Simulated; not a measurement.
For CsCl-type PdIn, r²SCAN+rVV10 (PAW) gives:

- equilibrium lattice constant a: 3.252 Å
- bulk modulus: 141 GPa
- enthalpy of formation: -0.589 eV/atom

Task: What does r²SCANh (plane waves, PAW) give for the same quantities?

Result: 
- lattice constant a: 3.259 Å (increases by 0.2 %)
- bulk modulus: 136 GPa (decreases by 3.5 %)
- formation enthalpy: -0.667 eV/atom (moves by -0.078 eV/atom)

Changes are worked out from the printed values.

Unless a cell is named, each level is at its own relaxed cell (r²SCAN+rVV10 17.19, r²SCANh 17.31 Å³/atom).

Levels without +SOC leave out spin–orbit coupling, which shifts energies and cells of such heavy elements.

The crystal itself was run without spin with r²SCAN+rVV10, r²SCANh; a magnetic state was not tried in these runs.

The program's density-functional and Hartree–Fock values are scalar-relativistic unless marked +SOC, with PAW data made under PBE.
